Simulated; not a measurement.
Space group P6₃/mmc (No. 194); a = b = 3.1628 Å, c = 5.4412 Å, α = β = 90.00°, γ = 120.00°

| atom | site | symmetry | x | y | z |
|---|---|---|---|---|---|
| Zr | 2c | -6m2 | 0.3333 | 0.6667 | 0.2500 |
| N | 2a | -3m. | 0.0000 | 0.0000 | 0.0000 |

ZrN (P6_3/mmc), PBEsol, DFPT electron-phonon coupling, linearised Boltzmann equation (plane waves, PAW, scalar-relativistic): the phonon-limited resistivity at 300 K is 26.6 μΩ·cm (x, the basal plane), 26.6 μΩ·cm (y, the basal plane), 7.29 μΩ·cm (z, c). Third figures are kept for the arithmetic.

Problem. How anisotropic is it, and between which bounds lies a dense polycrystal with random grains and no boundary scattering?

Solution. Largest over smallest: 3.6. Upper bound, grains in series: (26.6 + 26.6 + 7.29)/3 = 20 μΩ·cm. Lower bound, grains side by side: 3/Σ(1/ρ) = 14.1 μΩ·cm. The best single-crystal direction lies 48 % under the lower bound.

Problem. The current-weighted mean free path is 10.6 nm along x and 8.87 nm along z. How does ρ₀ℓ differ between these directions?

Solution. x: 26.6 × 10.6 = 28×10⁻¹⁶ Ω·m²; z: 7.29 × 8.87 = 6.5×10⁻¹⁶ Ω·m², a ratio of 4.4. The size effect in a wire also hangs on the velocities towards its walls, so the isotropic formulas don't carry over to this crystal.

A metal at this level (no band gap). Only scattering by harmonic phonons is included (no impurities, grain boundaries, electron-electron scattering or thermal expansion). Spin-orbit coupling is left out. Halving the electron mesh (32x32x16) moves the resistivity by up to 1 % at 300 K, the mean free path by up to 3 %. Smearing 0.20 eV; phonons on a 5x5x3 q mesh, which this run doesn't test.

ZrN (P6_3/mmc) is not the form stable at room temperature and pressure; it is a metastable, high-pressure, high- or low-temperature or hypothetical form.
